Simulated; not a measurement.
**A worked fit of the energy against the cutoff, with one run withheld: Zr (P-3m1, 2 atoms in the cell)**

```xyz
2
Lattice="1.6231 -2.8112 0.0000 1.6231 2.8112 0.0000 0.0000 0.0000 5.1757" Properties=species:S:1:pos:R:3 pbc="T T T"
Zr     1.6231     0.9371     1.3439
Zr     1.6231    -0.9371     3.8818
```

Method: PBE, PAW files (plane waves).

Base settings: basis.ecutwfc = 420 eV; kpoints.mp_grid.grid = 12 12 7; hamiltonian.xc = pbe; hamiltonian.pseudopotentials = {kind: paw} (the program's default PAW files); scf.occupations.method = gaussian; scf.occupations.width = 0.1 eV.

The last step of the ladder, which sets the zero, is basis.ecutwfc = 1010 eV.

The starting cell has typed, rounded lattice constants, without a prior relaxation at this level. Its lattice was rescaled by up to half a per cent. One atom was moved a little off its site on purpose.

An empirical form for the window shown: the miss falls exponentially with the largest wave vector, which goes as √cutoff: ln(ΔF) = a + b·√cutoff.

```
basis.ecutwfc  √cutoff (√eV)  F less the last step's (meV/atom)  ln of it
-------------  -------------  ---------------------------------  --------
190 eV                13.784                            1268.13     7.145
210 eV                14.491                                  ?         ?
230 eV                15.166                             253.32     5.535
250 eV                15.811                             105.43     4.658
295 eV                17.176                               9.91     2.294
```

Question: Fit the line to the 4 rows given and predict the withheld one.

Answer: Means: x̄ = 15.484, ȳ = 4.9080. Σ(x − x̄)(y − ȳ) = -8.507 and Σ(x − x̄)² = 5.961, so b = -1.427 and a = ȳ − b·x̄ = 27.004; ΔF halves for each 0.49 in √cutoff. The largest residual of the fitted rows is 0.22. At x = 14.491 the line gives 6.325, that is 558 meV/atom. The run gave 580.47 meV/atom, a miss of 22.47 meV/atom (4 %). The table is a window of a longer ladder. The rows were chosen because the form fits them, the withheld one included, so this shows the method and is no test of the form.

Left out of this page: 10 runs of the series outside the window shown, repeating another row's setting, or not comparable.

Keys are those of the program.
